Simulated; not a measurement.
Worked example: self-consistent single point of InCuS2 (I-42d, 8 atoms in the cell) in the unnamed code.

Level of theory: PBE with spin-orbit coupling, PAW files (plane waves; the unnamed code).

```yaml
crystal:
  lattice:
    - [-2.81182, 2.81182, 5.66711]
    - [2.81182, -2.81182, 5.66711]
    - [2.81182, 2.81182, -5.66711]
  atoms:
    - { symbol: In, position: [0.50000, 0.50000, 0.00000] }
    - { symbol: In, position: [0.25000, 0.75000, 0.50000] }
    - { symbol: Cu, position: [0.75000, 0.25000, 0.50000] }
    - { symbol: Cu, position: [0.00000, 0.00000, 0.00000] }
    - { symbol: S, position: [0.87500, 0.90380, 0.52880] }
    - { symbol: S, position: [0.09620, 0.62500, 0.97120] }
    - { symbol: S, position: [0.37500, 0.34620, 0.47120] }
    - { symbol: S, position: [0.65380, 0.12500, 0.02880] }
```

Reference input (self-consistent single point, DFT, PBE, plane waves, PAW files): basis.ecutwfc = 420 eV; kpoints.mp_grid.grid = 4 4 4; hamiltonian.xc = pbe; hamiltonian.pseudopotentials = {kind: paw} (the program's default PAW files); scf.occupations.method = gaussian; scf.occupations.width = 0.136 eV. This run's input differs from it in these lines:

Unnamed-code input:
```diff
@@ -21,3 +21,6 @@
   xc: pbe
-  pseudopotentials: { paw: { folder: ./paw }, kind: paw }
+  pseudopotentials: { paw: { folder: ./paw }, kind: paw_fr }
+magnetization:
+  noncollinear: true
+  spin_orbit: true
 scf:
```

Log, with long lists cut:

```
SCF iter   1: F=—  HF=-28063.259942 eV  |F-HF|=—  |Δ(HF+E_count)|=         —  Δρ=3.96e-2  dr2=1.97e0  dr2_m=0.00e0 (ungated)  ethr=3.10e-3  |M|=0.00e0 ∫|m|=0.00e0 μB  |m|>n=0.0e0 m-floor=0.0e0 τ_xc=0.0e0  β_m=0.30  ⟨swp⟩=8.7  Hψ=6933  notcnv=0  defer=4
all-band conjugate gradients solve this SCF's bands
preconditioner: auto → Resta (q_TF=auto, 2.423 Å⁻¹)
   [... lines left out ...]
SCF iter   9: F=—  HF=-28062.947348 eV  |F-HF|=—  |Δ(HF+E_count)|=   1.87e-5  Δρ=2.66e-5  dr2=8.46e-7  dr2_m=0.00e0 (ungated)  ethr=2.40e-8  |M|=0.00e0 ∫|m|=0.00e0 μB  |m|>n=0.0e0 m-floor=0.0e0 τ_xc=0.0e0  β_m=0.90  ⟨swp⟩=2.0  Hψ=2148  notcnv=0  defer=168
SCF iter  10: F=-28062.947348 eV  HF=-28062.947348 eV  |F-HF|=1.90e-8  |Δ(HF+E_count)|=   4.94e-7  Δρ=4.85e-6  dr2=3.57e-8  dr2_m=0.00e0 (ungated)  ethr=1.14e-10  |M|=0.00e0 ∫|m|=0.00e0 μB  |m|>n=0.0e0 m-floor=0.0e0 τ_xc=0.0e0  ⟨swp⟩=10.6  Hψ=7362  notcnv=0
SCF 1 converged in 10 iterations: F = -28062.947348 eV  dr2 = 3.57e-8
Magnetization: |M| = 0.0000 μB,  M = (+0.0000, +0.0000, +0.0000) μB
Absolute magnetization: 0.0000 μB (∫|m|)
  site 0: m = (+0.0000, +0.0000, +0.0000) μB, |m| = 0.0000 μB  (R = 1.05 Å)
  site 1: m = (+0.0000, +0.0000, +0.0000) μB, |m| = 0.0000 μB  (R = 1.05 Å)
  site 2: m = (+0.0000, +0.0000, +0.0000) μB, |m| = 0.0000 μB  (R = 0.97 Å)
  site 3: m = (+0.0000, +0.0000, +0.0000) μB, |m| = 0.0000 μB  (R = 0.97 Å)
  site 4: m = (+0.0000, +0.0000, +0.0000) μB, |m| = 0.0000 μB  (R = 0.97 Å)
  site 5: m = (+0.0000, +0.0000, +0.0000) μB, |m| = 0.0000 μB  (R = 0.97 Å)
  site 6: m = (+0.0000, +0.0000, +0.0000) μB, |m| = 0.0000 μB  (R = 0.97 Å)
  site 7: m = (+0.0000, +0.0000, +0.0000) μB, |m| = 0.0000 μB  (R = 0.97 Å)
Free energy (F): -28062.947348 eV
   [... lines left out ...]
Fermi energy:    7.367351 eV
   [... lines left out ...]
  atom   8  S      0.00000000     0.00742386    -0.00000000
--- Stress (GPa, compression-positive) ---
       -1.526311       0.000000       0.000000
        0.000000      -1.526311      -0.000000
        0.000000       0.000000      -1.564420
  P = ⅓ Tr σ = -1.5390 GPa (-15.390 kbar)
  The stress holds the Pulay correction. Without it, at fixed plane waves, as pw.x and ABINIT print it: P = -1.5944 GPa
```

The run converged in 10 iterations. Against the reference run the pressure hardly changes (-1.50 to -1.54 GPa) and the largest force goes from 0.012 to 0.007 eV/Å.

The starting cell comes from a database of computed structures (which also holds hypothetical and non-ambient phases and stackings), without a prior relaxation at this level. Its lattice was rescaled by a random factor within 2.5 % of one. The unnamed code's pressure includes its estimate of the finite-basis (Pulay) stress. The run gives no clean gap (levels at the Fermi energy touch, overlap or are partly filled at this smearing), which alone does not show that the compound is a metal.

Cost on one core of a shared machine: roughly 70 s.
